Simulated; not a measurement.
A periodic model of amorphous W₂₄O₇₂:

```xyz
96
Lattice="11.6357 0.0000 0.0000 0.0000 11.6357 0.0000 0.0000 0.0000 11.6357" Properties=species:S:1:pos:R:3 pbc="T T T"
W      5.0344     5.2931     0.4093
W      3.2401     1.0786     6.5306
W      1.5379     1.0903    11.4890
W      1.3738    10.6034     4.4468
W      7.1356     7.4059    11.3457
W      0.2959     2.3178     4.7065
W      3.0634     3.6993     9.2531
W     10.6138     6.2706    10.6772
W      3.5894    10.1414     9.9204
W      4.0185     6.6499     8.0026
W      6.4243     2.3653     5.3743
W     11.0702     8.4441     2.1506
W      7.1550     5.7060     4.4092
W      0.1642     3.9918     1.4886
W      1.9082     7.1589     4.9609
W     11.3696     0.3993     7.7460
W      8.7328    10.2978     5.9547
W      9.0294     0.7373     3.0535
W      6.2561     2.8402     1.7547
W     10.9502     9.9354    10.4407
W      6.4107     0.1669     8.3308
W     10.8134     5.7129     4.5997
W      7.1417     9.2016     2.9379
W      2.2455     7.6767    11.4094
O      7.3157     7.3838     3.6827
O      1.5994     4.7965     1.1078
O     10.6944     7.0348     1.1324
O      1.9299     2.3582     5.5088
O      9.5746    11.1091     4.5174
O      6.5237     1.6686     7.2304
O      7.3669     9.6865     4.8552
O      2.9554    11.4785     5.1128
O      2.9558     7.0527     6.4986
O      5.4494     9.3489     2.8228
O      4.6745     4.1460     1.8015
O      5.2351    10.9526     9.6427
O     11.6353    10.4285     8.7361
O     11.2121     4.0769     5.2743
O      6.6424     3.9575     0.3452
O      0.5632     9.8504     3.0072
O      2.6346     0.0440    10.2302
O      2.6577     6.0395     3.9209
O     10.6644     4.6889     0.1567
O      5.5235     7.4574     7.8765
O      5.4412     1.5294     1.0253
O      0.7927     3.2224     3.1208
O      7.9261     2.0233     2.1669
O      7.5531     8.5685     1.1966
O      6.9108     8.6679    10.2166
O      5.5608     5.8263     5.0510
O     10.9466     9.5550     0.6969
O      1.5576     8.0175     1.3568
O      7.4540     0.7791     9.5313
O      1.6418     0.5184     7.4107
O      2.3787     0.6518     1.2761
O      7.7276    10.9536     2.6531
O      0.2948     2.3599     0.6469
O      9.5777     8.8435     6.2458
O      2.3774     8.8745     4.5097
O     10.6558     8.1193    10.1096
O      5.7958     2.6091     3.6620
O      9.5545     8.7534     2.9640
O      6.0260     6.1320    10.5133
O      4.5254     2.1763     5.7373
O      7.1496     4.7234     2.9644
O     11.1938     1.5846     6.2376
O      3.9299     8.9129    11.2422
O     10.7332     5.0578     2.8975
O      0.8990     6.5207    10.8405
O      1.6871     4.6313     8.8453
O      3.3000     2.3885     8.0232
O      0.4433     6.3557     5.9029
O      0.3906    10.3648     5.8406
O      4.2116     4.2707    10.6128
O      7.5746     1.1134     4.8781
O      4.4882     0.0953     7.3570
O      6.0174     6.6208     1.2341
O     11.1439     1.5337     9.0029
O     10.1097     0.3179     1.8063
O      0.7778     0.6527     3.9160
O      4.3100     4.8546     8.0607
O     10.4897     5.5084     9.1566
O      8.7332     6.5690    11.0234
O      7.3278     3.9145     5.5575
O      3.5476     6.4032     0.4070
O      1.5953     9.1688    10.5182
O      3.1756     7.0136     9.5188
O      9.6600    11.4553     7.2390
O      7.2812    10.5487     7.3648
O      0.1590     7.2828     3.7519
O      2.2800     2.5536    10.5482
O      0.2014    11.5569    11.1525
O     10.1271     2.0084     3.8819
O      9.3600    10.5200    10.2995
O      3.2775     9.4416     8.3778
O      9.1168     5.9738     5.1034
```

These are PBE, scalar-relativistic without spin-orbit coupling (plane waves to 420 eV, PAW) values and carry that method's errors.

The cell was made by melting and quenching with the CHGNet potential and then relaxed with DFT. O atoms were pushed apart under 1.9 Å during the dynamics, to hinder bonds among them. The hot cell started wider than the set density and was brought back towards it in steps. It is the lowest in DFT energy of 4 quenches. It is a model cell: composition and starting density were chosen by hand, and all elements were melted together. No dispersion term was used. Its density started from a set value of 5.87 and ended at 5.86 g/cm³. The simulated quench (nominally 55 K/ps over its main leg) is rapid and tends to freeze in more defects than a deposited or slowly cooled glass has. A cell of this size samples the disorder only roughly. The volume was held where the preparation left it, at a PBE pressure of 2.1 GPa. Stress components on the final sampling reach 3.0 GPa.

Neighbours within W-W 3.04 Å, W-O 2.56 Å, O-O 1.58 Å count as bonded. Two cations that share two anions don't count as bonded, nor two that share one unless they lie closer than W-W 2.95 Å.

### Question
Give the coordination numbers, mean bond lengths and angles.

### Answer

| Quantity | Value |
|---|---|
| Mean coordination of W by anions | 5.38 (1 with 4, 13 with 5, 10 with 6) |
| Mean coordination of O | 1.79 (17 with 1, 53 with 2, 2 with 3) |
| Mean W-O bond | 1.912 Å (spread 0.155 Å, 129 counted) |
| Bond angle at W | mean 105.6°, spread 28.0° |
| Bond angle at O | mean 140.0°, spread 18.6° |

### Question
List the pairs of like atoms that count as bonded by the rules above.

### Answer
There are none by these rules.
